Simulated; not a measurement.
## A computed series for Pt: response to strain

Start from Pt in the fcc (Cu type) structure (space group Fm-3m, No. 225; a = 3.972 Å; relaxed with 0.1 eV smearing). Axes: x, y, z lie along the cube axes.

Strains are applied to the cell and any free atomic positions relax.

The values are results of DFT with PBE, PAW potentials and a 420 eV plane-wave cutoff, no spin-orbit coupling, not measurements.

Candidates:
(a) uniaxial strain ε_zz = −1.00 %
(b) uniaxial strain ε_zz = −2.50 %
(c) uniaxial strain ε_zz = +2.50 %

Notes on the quantities. energy relative to the base: free energy F.

Q: Order them by energy relative to the base, lowest first.

A: (a) uniaxial strain ε_zz = −1.00 % (+1.5 meV/atom), (c) uniaxial strain ε_zz = +2.50 % (+8.9 meV/atom), (b) uniaxial strain ε_zz = −2.50 % (+9.9 meV/atom)

Whether these cells are dynamically stable was not tested. The final runs are not spin-polarised. Pt lies near a magnetic instability that expansion can trigger; it was not tested.
